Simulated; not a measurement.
Cs2AgBiBr6: pressure series

Base system: Cs2AgBiBr6 (space group Fm-3m, No. 225; a = 11.3430 Å).

Cell and atoms are relaxed at each pressure.

All numbers come from r2SCAN/PAW, no spin-orbit coupling.

```tsv
P (GPa)	V (Å³/atom)
-2.01	40.919
-1.00	38.232
1.78	34.342
4.20	32.320
9.00	29.657
17.99	26.629
29.99	24.156
44.99	22.125
```

A third-order Birch–Murnaghan fit to these points gives V₀ = 36.60 Å³/atom, B₀ = 26 GPa and B₀′ = 4.9. At pressure 45 GPa the volume is 60.5 % of V₀.

Between the base and pressure 1.8 GPa the gap moves from 1.67 eV to 1.56 eV, a mean slope of -64 meV/GPa.

Spin-orbit coupling, missing from the scalar runs, can matter with Bi. Load acts through the strain it causes; cell and atoms are relaxed under it. No phonon test of stability was made. Competing high-pressure phases were not computed.
